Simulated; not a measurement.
Base system: Bi₂Te₃ (space group R-3m, No. 166; a = 4.395 Å, c = 31.384 Å (hexagonal axes)).

All numbers come from plane-wave PAW DFT at the r2SCAN+rVV10 level (unnamed code 500 eV), no spin-orbit coupling.

Base values:

| Item | Value |
|---|---|
| Gap between the host's bands | 0.68 eV |
| Gap character | direct at Γ |

Modification: 1.22 holes added to each primitive cell (one formula unit, five atoms), a density of 7.0×10^21 cm⁻³, with a uniform compensating background at fixed cell and a 300 K Fermi–Dirac width.

### Question
Predict the new Fermi level from band edge, gap between the host's bands, largest internal atomic displacement and gap character.

### Answer
The Fermi level relative to the doped band's edge (positive inside the band; to 0.05 eV) is +0.75 eV; the gap between the host's bands increases by 0.048 eV (0.68 eV → 0.72 eV); the largest internal atomic displacement amounts to 0.097 Å; the gap character remains direct at Γ.

Charged cell with a jellium background: band edges are those of the host's band count, energies are not comparable with the neutral cell, and many-body gap narrowing is missing. Spin-orbit coupling, missing from these scalar runs, inverts the band edges at Γ in Bi₂Te₃ and strongly changes the gap, so the gaps and their character here are those of the scalar model only. No phonon test of stability was made.
